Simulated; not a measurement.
## How the formation enthalpy of CsCl-type CdO (model structure) moves with the method

No measured value is used here.

```
level (code)     value (eV/atom)
---------------  ---------------
LDA              -0.868
PBE              -0.609
PBEsol           -0.690
HSE06            -0.573
```

HSE06: exact exchange on metals is sensitive to the k mesh and can open a false gap. Each level is taken at its own relaxed cell. The program's density-functional and Hartree–Fock values are scalar-relativistic unless marked +SOC, with PAW data made under PBE.

A model structure was made by putting elements into a prototype or built by hand; it is no filed structure, need not be a known phase, and can be a saddle point held by its symmetry.

The program is a quantum-chemistry and plane-wave code.
